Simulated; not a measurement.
V_N in wurtzite GaN: one set of geometries, relaxed with PBE, evaluated (PAW, plane waves to 420 eV, 500 eV under r2SCAN) with PBE, r2SCAN.

Set-up: 96-site cell; 2×2×2 shifted k-points; start: the N site; not converged in cell size; flagged in the runs: a host whose relaxation on this sampling wasn't shown to rest, a strain field that reaches the edge of the cell.

| quantity | PBE | r2SCAN |
|---|---|---|
| host gap (eV) | 1.71 | 2.12 |
| ε(+3/+2) | below the VBM | within 0.1 eV above the VBM |
| ε(+2/+1) | below the VBM | within 0.1 eV above the VBM |
| neutral formation energy against N2 molecule in a box (eV) | 3.72 | 4.50 |

PBE narrows the gap by 0.41 eV against r2SCAN, the highest level run.

Levels this close to the band edge aren't settled in this cell: they may lie on either side of it. The nearest Ga atoms move outward from about 1.98 Å from the empty site at charge +1 to 2.36 Å at +3, so the vacancy responds strongly as electrons are taken away.

In the neutral cell the extra electron sits in the host's conduction band, not on a deep level. The neutral formation energies therefore include the filling of that band in a small cell, and aren't those of an isolated vacancy.

The program is a first-principles code.
